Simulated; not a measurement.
**A computed series for ZnS: response to strain**

Take ZnS in the wurtzite structure (space group P6_3mc, No. 186; a = 3.8061 Å, c = 6.2447 Å) as the base. Axes: x lies along a and z along c of the hexagonal cell.

Strains are applied to the cell and any free atomic positions relax; under biaxial strain the out-of-plane vector relaxes too.

Levels (PAW): r2SCAN (500 eV, without spin-orbit coupling); HSE06 (420 eV, spin-orbit coupling left out).

Band gaps by level, all at the geometries relaxed with r2SCAN:

```tsv
case	r2SCAN	HSE06
base	2.78 eV	3.44 eV
biaxial strain +2.28 %, plane normal [001]	2.63 eV	___
isotropic strain −2.71 %	3.18 eV	3.85 eV
isotropic strain −2.62 %	3.16 eV	___
isotropic strain −1.24 %	2.96 eV	___
tensor shear ε_yz = −0.98 %	2.76 eV	___
```

Some entries are withheld; estimate them.


- biaxial strain +2.28 %, plane normal [001], HSE06: 3.28 eV
- isotropic strain −2.62 %, HSE06: 3.83 eV
- isotropic strain −1.24 %, HSE06: 3.62 eV
- tensor shear ε_yz = −0.98 %, HSE06: 3.42 eV

Single points use the geometry relaxed with r2SCAN. Whether these cells are dynamically stable was not tested.
